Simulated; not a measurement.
We consider CsCl-type TiCo, described by revPBE (plane waves, PAW).

Input:

Input:
```yaml
crystal:
  lattice:
    - [3.0095401026, 0.0, 0.0]
    - [0.0, 3.0095401026, 0.0]
    - [0.0, 0.0, 3.0095401026]
  atoms:
    - { symbol: Ti, position: [0.0, 0.0, 0.0] }
    - { symbol: Co, position: [0.5, 0.5, 0.5] }
basis:
  ecutwfc: 520
  ecutrho_ratio: 4
  xc_grid: 2
kpoints:
  mp_grid: { grid: [18, 18, 18] }
hamiltonian:
  xc: revpbe
  dispersion: none
  pseudopotentials: { kind: paw }
scf:
  occupations: { method: fermi_dirac, width: 0.05 }
  convergence: { dr2_threshold: 0.0000000002 }
output:
  forces: true
  stress: true
  eigenvalues: true
```

### Question
How many irreducible k-points, plane waves at Γ does the program set up, and what pressure does the run end with?

### Answer
220 irreducible k-points, 739 plane waves at Γ; P = -3.23 GPa, so the cell is stretched on average and its volume would shrink at this level.

Output (set-up and result lines):

```
Crystal: 2 atoms, lattice volume = 27.258 Å³
Basis set: ecut = 520 eV, 739 PW (Γ), exchange–correlation on 48×48×48 points (8 copies of the dense FFT grid, shifted against one another)
Bands: 19, of which v1, the nominal top of the filled ones, is band 15 counted from 1 (14 counted from 0)
Symmetry: 48 space group operations
Space group: Pm-3m (ITA 221), of the structure as read, at distance tolerance 3.0e-5 Å
k-points: 220 of 5832
Functional: x = revpbe(κ = 1.245, μ = 0.2195149727645171), c = pbe(β = 0.06672455060314922)
SCF iter   1: F=—  HF=-7633.152826 eV  |F-HF|=—  |Δ(HF+E_count)|=         —  Δρ=1.20e-2  dr2=3.25e-2
SCF iter   2: F=—  HF=-7633.152550 eV  |F-HF|=—  |Δ(HF+E_count)|=   2.76e-4  Δρ=8.58e-3  dr2=1.93e-2
  ...
SCF iter   7: F=—  HF=-7633.151702 eV  |F-HF|=—  |Δ(HF+E_count)|=   3.24e-6  Δρ=1.87e-6  dr2=2.10e-10
SCF iter   8: F=-7633.151702 eV  HF=-7633.151702 eV  |F-HF|=1.46e-11  |Δ(HF+E_count)|=  3.98e-10  Δρ=2.98e-7  dr2=1.77e-11
SCF 1 converged in 8 iterations: F = -7633.151702 eV  dr2 = 1.77e-11
SCF converged after 8 iterations
Free energy (F): -7633.151702 eV
Internal energy: -7633.127182 eV  (E = F + TS)
E sigma→0 (E₀):  -7633.139442 eV
Fermi energy:    16.251836 eV
--- Forces (eV/Å), atoms counted from 1 ---
  atom   1  Ti    -0.00000000    -0.00000000    -0.00000000
  atom   2  Co     0.00000000    -0.00000000    -0.00000000
--- Stress (GPa, compression-positive) ---
       -3.228547       0.000000       0.000000
        0.000000      -3.228547       0.000000
        0.000000       0.000000      -3.228547
  P = ⅓ Tr σ = -3.2285 GPa (-32.285 kbar)
```

The cell is one volume of an energy–volume scan, off the minimum.

The PAW data were made under PBE.

It cost roughly 4 core-seconds of CPU time.
